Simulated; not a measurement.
Consider the energy change from cell B to cell A (net 1 S taken out, other atoms rearranged, in a slab cell with four atoms a plane). Reaction: cell B → cell A + S (Fddd). Negative: the products are lower in energy.

Cell A: a layer of MoS2 (R3m), 12 atoms, hexagonal cell of 6.31 Å (34.4 Å²), symmetry P3m1 within 0.02 Å, 3.2 Å thick under 16 Å of vacuum, in-plane vectors held at the crystal's; planes from bottom to top: S4 | Mo4 | O | S3, its two faces unlike (dipole correction applied); added, foreign or displaced atoms, within the planes: O bound to 3 Mo at 2.08 Å; the host is a cell whose start was taken from, or built on, an entry of a structure database, and that this text hasn't matched to a measured one; spin state with PBE: run without spin, k-point mesh 6×6×1.
```yaml
crystal:
  lattice:
    - [6.30625, 0.00000, 0.00000]
    - [3.15313, 5.46138, 0.00000]
    - [0.00000, 0.00000, 18.90885]
  atoms:
    - { symbol: Mo, position: [0.00515, 0.00515, 0.50047] }
    - { symbol: O, position: [0.16667, 0.16667, 0.55842] }
    - { symbol: S, position: [0.16667, 0.16667, 0.41335] }
    - { symbol: Mo, position: [0.00515, 0.48971, 0.50047] }
    - { symbol: S, position: [0.16601, 0.66699, 0.58386] }
    - { symbol: S, position: [0.16252, 0.66874, 0.41898] }
    - { symbol: Mo, position: [0.48971, 0.00515, 0.50047] }
    - { symbol: S, position: [0.66699, 0.16601, 0.58386] }
    - { symbol: S, position: [0.66874, 0.16252, 0.41898] }
    - { symbol: Mo, position: [0.50000, 0.50000, 0.50105] }
    - { symbol: S, position: [0.66699, 0.66699, 0.58386] }
    - { symbol: S, position: [0.66874, 0.66874, 0.41898] }
```

Cell B: a layer of MoS2 (R3m), 13 atoms, hexagonal cell of 6.31 Å (34.4 Å²), symmetry P3m1 within 0.02 Å, 4.5 Å thick under 16 Å of vacuum, in-plane vectors held at the crystal's; planes from bottom to top: S4 | Mo4 | S4 | O, its two faces unlike (dipole correction applied); added, foreign or displaced atoms, above the top plane: O bound to 1 S at 1.48 Å; the host is a cell whose start was taken from, or built on, an entry of a structure database, and that this text hasn't matched to a measured one; spin state with PBE: run without spin, k-point mesh 6×6×1.
```
CELL_PARAMETERS angstrom
      6.30625     0.00000     0.00000
      3.15313     5.46138     0.00000
      0.00000     0.00000    20.29801
ATOMIC_POSITIONS crystal
  Mo 0.99754 0.99754 0.46527
  S  0.16667 0.16667 0.53867
  S  0.16667 0.16667 0.38941
  Mo 0.99754 0.50492 0.46527
  S  0.16647 0.66676 0.54339
  S  0.16917 0.66541 0.38784
  Mo 0.50492 0.99754 0.46527
  S  0.66676 0.16647 0.54339
  S  0.66541 0.16917 0.38784
  Mo 0.50000 0.50000 0.46594
  S  0.66676 0.66676 0.54339
  S  0.66541 0.66541 0.38784
  O  0.16667 0.16667 0.61174
```

Reference: S (Fddd), 32 atoms in the cell, k-point mesh 4×4×4 on the run's own vectors. Conventional cell: a = 10.321 Å, b = 12.692 Å, c = 24.375 Å, α = β = γ = 90.00°.

All numbers come from an electronic-structure code, plane waves with PAW, the program's default PAW set, cutoff 420 eV, 500 eV for r2SCAN. The structures are at rest with PBE+D3(BJ), within the held lattices; other levels are single points on them. HSE06 runs on coarser k-point meshes, mended by the PBE difference between the two meshes. Neutral cells; Fermi-Dirac smearing of at most 0.05 eV in the solids, energies taken to zero width. The lattices are those relaxed with PBE+D3(BJ), so at other levels the solids can be strained, which adds to the spread. Larger cells are relaxed from a start prepared with the learned potential CHGNet, on a coarser mesh till forces fall under 0.03 eV/Å, which some starts already meet. A dispersion term (D3(BJ), or D4 for r2SCAN) was computed beside these levels and is taken off wherever the name lacks it. Static lattices, no vibrational contributions. Cells are local rest points, mostly with their start's symmetry. The d electrons get no Hubbard U. No correction for cell size. Cell A has symmetry P3m1 within 0.02 Å and got no random move, so less symmetric positions, which may lie lower, weren't tried. Cell B has symmetry P3m1 within 0.02 Å and got no random move, so less symmetric positions, which may lie lower, weren't tried.

Estimate the value that r2SCAN returns for this input.

-0.81 eV, for cell B → cell A + S (Fddd).

How does the value move with the functional?


| Method | value (eV) | less r2SCAN |
|---|---|---|
| PBE | -0.76 | 0.05 |
| PBE+D3(BJ) | -0.49 | 0.32 |
| r2SCAN+D4 | -0.75 | 0.06 |
| HSE06 | -0.57 | 0.24 |

The levels shown span 0.32 eV, from r2SCAN (-0.81) to PBE+D3(BJ) (-0.49).
